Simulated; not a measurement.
Al (fcc), Σ11 (113) [1-10] symmetric tilt. One Ga atom replaces one Al atom in a bicrystal of 28 atoms (one solute to 27 Å² of one boundary, a high coverage); atoms relaxed, cell held. Energies count from the site farthest from both boundaries, which lies only 3.8 Å away; negative means that the solute is drawn to the site. The cell is neutral. k-points: Γ-centred 4×11×2 mesh; occupations: Fermi-Dirac, 0.10 eV; spin polarisation not allowed. Spin-orbit coupling is left out.

Sites tried, by distance from the nearest boundary plane (Å): 0.00, 0.00, 1.35, 1.35.

### Question
Does Ga segregate by PBE, and with what energy at each site?

### Answer
0.00 Å: -0.06 eV; 0.00 Å: -0.06 eV; 1.35 Å: -0.11 eV; 1.35 Å: -0.11 eV. The most favoured site tried binds it by 0.11 eV.
